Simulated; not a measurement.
Response to strain in CaSe

The parent structure is CaSe in the rock salt structure (space group Fm-3m, No. 225).

```xyz
2
Lattice="0.0000 2.9790 2.9790 2.9790 0.0000 2.9790 2.9790 2.9790 0.0000" Properties=species:S:1:pos:R:3 pbc="T T T"
Ca     0.0000     0.0000     0.0000
Se     2.9790     2.9790     2.9790
```

Cartesian axes are those of the cell as printed.

Strains are applied to the cell and any free atomic positions relax; under biaxial strain the out-of-plane vector relaxes too.

Calculations: PBE, without spin-orbit coupling.

Notes on the quantities. energy relative to the base: free energy F.

```tsv
biaxial strain, plane normal [111], relaxed out of plane (%)	energy relative to the base (meV/atom)
0	0.0
0.42	?
0.83	1.0
1.25	2.3
1.67	4.1
2.08	6.3
2.5	9.0
```

Fit ΔE = Aε² + Bε³ (ε in %) to the rows shown and predict the withheld row.

Least squares on the printed values gives A = 1.51 and B = -0.029 meV/atom (largest residual 0.0 meV/atom); this predicts 0.3 meV/atom, and the run gives 0.3 meV/atom, in agreement.

No phonon test of stability was made.
